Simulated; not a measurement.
## Several settings converged on a (001) slab of Ba2HfS4 (cut from a parent of space group no. 139; 14 atoms in the cell)

```yaml
crystal:
  lattice:
    - [4.96202, 0.00000, 0.00000]
    - [0.00000, 4.96202, 0.00000]
    - [0.00000, 0.00000, 27.08169]
  atoms:
    - { symbol: Ba, position: [0.00000, 0.00000, 0.26973] }
    - { symbol: Ba, position: [0.50000, 0.50000, 0.73028] }
    - { symbol: Hf, position: [0.00000, 0.00000, 0.64678] }
    - { symbol: S, position: [0.00000, 0.50000, 0.64678] }
    - { symbol: S, position: [0.50000, 0.00000, 0.64678] }
    - { symbol: S, position: [0.50000, 0.50000, 0.25848] }
    - { symbol: S, position: [0.00000, 0.00000, 0.74152] }
    - { symbol: Ba, position: [0.50000, 0.50000, 0.56329] }
    - { symbol: Ba, position: [0.00000, 0.00000, 0.43671] }
    - { symbol: Hf, position: [0.50000, 0.50000, 0.35322] }
    - { symbol: S, position: [0.50000, 0.00000, 0.35322] }
    - { symbol: S, position: [0.00000, 0.50000, 0.35322] }
    - { symbol: S, position: [0.00000, 0.00000, 0.55205] }
    - { symbol: S, position: [0.50000, 0.50000, 0.44795] }
```

Base method: PBEsol, default PAW files made with PBE (plane waves).

Base settings: basis.ecutwfc = 420 eV; kpoints.mp_grid.grid = 3 3 1; hamiltonian.xc = pbesol; hamiltonian.pseudopotentials = {kind: paw} (the program's default PAW files); scf.occupations.method = fermi_dirac; scf.occupations.width = 0.05 eV.

The count of work is k-points × plane waves × bands × iterations; it is no time. Core times come from one kind of shared machine, to one figure; runs under 30 s give none.

**The vacuum**

The mesh stays at the base's, so the ladder's end is converged at best in this setting alone.

Only quantities that move along the ladder and can be compared are tabulated.

```csv
vacuum between outermost atoms (Å),free energy less the last step's (meV/atom),largest difference of a force vector from the last step's (eV/Å),count of work / last
3.0,-79.71,0.674,0.38
4.0,-26.39,0.367,0.35
5.0,-6.85,0.104,0.42
6.0,-1.80,0.027,0.39
7.0,-0.48,0.007,0.42
8.0,-0.13,0.002,0.43
10.0,-0.01,0.000,0.48
12.0,0.00,0.000,0.52
14.0,0.00,0.000,0.63
17.0,0.00,0.000,0.70
20.0,0.00,0.000,0.77
25.0,0.00,0.000,0.89
30.0,0.00,0.000,1.0
```

Smallest vacuum between outermost atoms (Å) that holds the forces within 0.02 eV/Å of the last step, with all finer ones: 7.0, at 0.42 of the last step's count of work; the step before is off by 0.027 eV/Å.

Smallest vacuum between outermost atoms (Å) that holds the free energy within 2 meV/atom of the last step, with all finer ones: 6.0, at 0.39 of the last step's count of work; the step before is off by 6.8 meV/atom.

**The k-point mesh**

Only quantities that move along the ladder and can be compared are tabulated.

| kpoints.mp_grid.grid | free energy less the last step's (meV/atom) | largest difference of a force vector from the last step's (eV/Å) | gap on the mesh (eV) | count of work / last | core time / last (rough) |
|---|---|---|---|---|---|
| 2 2 1 | 68.00 | 0.082 | 0.846 | 0.11 | – |
| 3 3 1 | 11.45 | 0.029 | 0.849 | 0.11 | – |
| 4 4 1 | 2.73 | 0.008 | 0.846 | 0.21 | – |
| 5 5 1 | 0.65 | 0.001 | 0.859 | 0.21 | – |
| 6 6 1 | 0.15 | 0.000 | 0.870 | 0.36 | 0.4 |
| 7 7 1 | 0.04 | 0.000 | 0.866 | 0.36 | 0.3 |
| 8 8 1 | 0.01 | 0.000 | 0.854 | 0.54 | 0.6 |
| 9 9 1 | 0.00 | 0.000 | 0.855 | 0.54 | 0.6 |
| 11 11 1 | 0.00 | 0.000 | 0.860 | 0.75 | 1 |
| 13 13 1 | 0.00 | 0.000 | 0.854 | 1.0 | 1 |

Coarsest kpoints.mp_grid.grid that holds the free energy within 0.5 meV/atom of the last step, with all finer ones: 6 6 1, at 0.36 of the last step's count of work and about 0.4 of the last step's time; the step before is off by 0.65 meV/atom.

Coarsest kpoints.mp_grid.grid that holds the forces within 0.01 eV/Å of the last step, with all finer ones: 4 4 1, at 0.21 of the last step's count of work; the step before is off by 0.029 eV/Å.

The gap on the mesh jumps up and down from mesh to mesh; it is no smooth measure of convergence.

**The plane-wave cutoff**

The mesh stays at the base's, so the ladder's end is converged at best in this setting alone.

Only quantities that move along the ladder and can be compared are tabulated.

```tsv
basis.ecutwfc	free energy less the last step's (meV/atom)	largest difference of a force vector from the last step's (eV/Å)	count of work / last
210 eV	821.59	0.018	0.14
250 eV	210.85	0.008	0.16
295 eV	32.51	0.012	0.18
355 eV	2.11	0.004	0.24
420 eV	0.49	0.001	0.35
505 eV	0.18	0.000	0.47
630 eV	0.05	0.000	0.65
840 eV	0.00	0.000	1.0
```

Coarsest basis.ecutwfc that holds the forces within 0.005 eV/Å of the last step, with all finer ones: 355 eV, at 0.24 of the last step's count of work; the step before is off by 0.012 eV/Å.

Coarsest basis.ecutwfc that holds the free energy within 5 meV/atom of the last step, with all finer ones: 355 eV, at 0.24 of the last step's count of work; the step before is off by 33 meV/atom.

On the base run: the starting cell comes from a database of computed structures (which also holds hypothetical and non-ambient phases and stackings), without a prior relaxation at this level. The slab is cut from that crystal, and its faces are unrelaxed. Its lattice was rescaled by up to half a per cent. Spin-orbit coupling is off. Spin polarisation is off, though cut faces can carry moments; a gap of a slab can lie between surface states.

Keys are those of the program.
